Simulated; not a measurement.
Start of a relaxation of MoS2 on MoS2 (MoS2 trigonal-prismatic (1H); facing atoms over hollows or bridges):

```
CELL_PARAMETERS angstrom
      3.15398     0.00000     0.00000
     -1.57699     2.73143     0.00000
      0.00000     0.00000    27.34000
ATOMIC_POSITIONS crystal
  S  0.66667 0.33333 0.32919
  Mo 0.33333 0.66667 0.38625
  S  0.66667 0.33333 0.44331
  S  0.00000 0.00000 0.55669
  Mo 0.66667 0.33333 0.61375
  S  0.00000 0.00000 0.67081
```

Calculation: PBE+D3(BJ) (plane waves to 420 eV, PAW). Spin–orbit coupling is left out; the runs are not spin-polarised. Its k-point mesh 12×12×1, Fermi–Dirac width 0.01 eV. A dipole correction is on.

Held fixed: the whole cell; free forces relaxed under 0.012 eV/Å.

What does it relax into, and how much energy is released?

The energy falls by 0.010 eV, and the end has space group P3m1, which the start had and the run cannot lower; the largest move of an atom within the cell is 0.109 Å (S4).

```
CELL_PARAMETERS angstrom
      3.15398     0.00000     0.00000
     -1.57699     2.73143     0.00000
      0.00000     0.00000    27.34000
ATOMIC_POSITIONS crystal
  S  0.66667 0.33333 0.33276
  Mo 0.33333 0.66667 0.39009
  S  0.66667 0.33333 0.44729
  S  0.00000 0.00000 0.55270
  Mo 0.66667 0.33333 0.60993
  S  0.00000 0.00000 0.66723
```
